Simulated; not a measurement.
## Smallest direct gap on the k points sampled of RuIn₃ (P4₂/mnm, No. 136, 16 atoms in the cell; start mp-607450) at several levels of theory

No measured value is used here.

| level (code) | value (eV) |
|---|---|
| LDA | ___ |
| PBEsol | 0.60 |
| PBEsol+SOC | 0.61 |
| r²SCAN | 0.78 |
| r²SCAN+SOC | 0.78 |

Task: Some entries are withheld; supply them.

Result: 
- LDA, value (eV): 0.58

At these levels the smallest gap is indirect and lower: LDA 0.18, PBEsol 0.18, PBEsol+SOC 0.18, r²SCAN 0.32, r²SCAN+SOC 0.32 eV. Computed values are for a static lattice. Levels without +SOC have no spin–orbit coupling; where heavier elements are present it shifts gaps, mostly down, and can invert bands.  Values are at the PBEsol cell. Cutoffs differ between the levels. The program's density-functional and Hartree–Fock values are scalar-relativistic unless marked +SOC, with PAW data made under PBE.

A start named mp-… is a Materials Project structure, which need not be a measured phase.
